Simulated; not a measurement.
# Short convergence ladders for PbTe (Fm-3m, 2 atoms in the cell)

```yaml
crystal:
  lattice:
    - [0.00000, 3.22031, 3.22031]
    - [3.22031, 0.00000, 3.22031]
    - [3.22031, 3.22031, 0.00000]
  atoms:
    - { symbol: Te, position: [0.50000, 0.50000, 0.50000] }
    - { symbol: Pb, position: [0.00000, 0.00000, 0.00000] }
```

Base method: PBE (plane waves, PAW).

Base settings: basis.ecutwfc = 420 eV; kpoints.mp_grid.grid = 7 7 7; hamiltonian.xc = pbe; hamiltonian.pseudopotentials = {kind: paw} (the program's default PAW files); scf.occupations.method = fermi_dirac; scf.occupations.width = 0.05 eV.

**Zone-centre phonons against the cutoff**

In this ladder: scf.occupations.method = fixed; scf.occupations.width = default; phonons.method = dfpt; phonons.dielectric = true; phonons.rigid_motions = translations.

The mesh stays at the base's, so the ladder's end is converged at best in this setting alone.

Frequencies are those of the unrelaxed cell, without the LO-TO term of polar crystals.

Only quantities that move along the ladder and can be compared are tabulated.

ε∞ and Born charges come from denser meshes that the program picks itself.

| basis.ecutwfc | highest zone-centre frequency (cm⁻¹) | largest Born charge (mean of the diagonal) (e) | mean ε∞ |
|---|---|---|---|
| 210 eV | 72.8 | 5.231 | 27.965 |
| 250 eV | 64.1 | 5.667 | 28.933 |
| 295 eV | 47.2 | 5.834 | 29.120 |
| 355 eV | 48.5 | 5.858 | 29.132 |
| 420 eV | 48.5 | 5.858 | 29.128 |
| 505 eV | 48.5 | 5.859 | 29.127 |
| 630 eV | 48.5 | 5.859 | 29.127 |

Coarsest basis.ecutwfc that holds the largest Born charge (mean of the diagonal) within 0.005 e of the last step, with all finer ones: 355 eV; the step before is off by 0.025 e.

Coarsest basis.ecutwfc that holds the mean ε∞ within 0.5 of the last step, with all finer ones: 250 eV; the step before is off by 1.2.

Coarsest basis.ecutwfc that holds the highest zone-centre frequency within 1 cm⁻¹ of the last step, with all finer ones: 355 eV; the step before is off by 1.3 cm⁻¹.

**The force threshold of a relaxation**

On PbTe (I4mm, 2 atoms in the cell): one atom moved by 0.15 angstrom.

In this ladder: relax = atoms.

The mesh stays at the base's, so the ladder's end is converged at best in this setting alone.

Only quantities that move along the ladder and can be compared are tabulated.

```csv
relax.f_tol,free energy less the last step's (meV/atom),largest force left (eV/Å),relaxation steps
0.2 eV/Å,4.89,0.1576,2
0.1 eV/Å,1.86,0.0834,2
0.05 eV/Å,0.01,0.0047,3
0.03 eV/Å,0.01,0.0047,3
0.02 eV/Å,0.01,0.0047,4
0.005 eV/Å,0.01,0.0047,4
0.001 eV/Å,0.00,0.0004,5
```

Coarsest relax.f_tol that holds the free energy within 1 meV/atom of the last step, with all finer ones: 0.05 eV/Å; the step before is off by 1.9 meV/atom.

Coarsest relax.f_tol that holds the largest force left within 0.02 eV/Å of the last step, with all finer ones: 0.05 eV/Å; the step before is off by 0.083 eV/Å.

On the base run: the starting cell has typed, rounded lattice constants, without a prior relaxation at this level. Its lattice was rescaled by up to half a per cent. A gap is left out here, as mesh or smearing make it unsure.

Keys are those of the program.
